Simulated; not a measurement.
# TiB2: alloy series

Start from TiB₂ (space group P6/mmm, No. 191; a = 3.025 Å, c = 3.223 Å).

The other end (x = 1) is HfB$_{2}$ (space group P6/mmm, No. 191): 9.88 Å³/atom, gap zero.

Hf replaces a fraction x of Ti; each row is one arrangement (x, atoms in the cell, starting space group or random), fully relaxed.

Calculations: r2SCAN/PAW, no spin-orbit coupling.

Notes on the quantities. mixing energy: to 0.01 eV only: unlike meshes or grids; deviation of the volume from the linear: Vegard-type) interpolation.

```tsv
variant	mixing energy	deviation of the volume from the linear	density
base	–	–	4.52 g/cm³
x(Hf) = 0.25, 12 atoms, Immm	+0.02 eV/atom	+0.3 %	6.37 g/cm³
x(Hf) = 0.25, 12 atoms, Pmmm	+0.02 eV/atom	+0.4 %	6.36 g/cm³
x(Hf) = 0.25, 12 atoms, P6/mmm	+0.02 eV/atom	+0.4 %	6.36 g/cm³
x(Hf) = 0.333, 9 atoms, P6/mmm	+0.02 eV/atom	+0.5 %	6.94 g/cm³
x(Hf) = 0.5, 12 atoms, C2/m	(withheld)	+0.5 %	8.08 g/cm³
x(Hf) = 0.5, 12 atoms, Cmcm	+0.02 eV/atom	+0.4 %	8.08 g/cm³
x(Hf) = 0.75, 12 atoms, Pmmm	+0.02 eV/atom	+0.3 %	9.69 g/cm³
```

Problem. What belongs in the blanks?

Solution. 
- x(Hf) = 0.5, 12 atoms, C2/m, mixing energy: +0.03 eV/atom

These are small ordered cells, not random alloys; other orderings at the same x differ. Stability against distortions was not tested. All final runs are without spin polarisation.
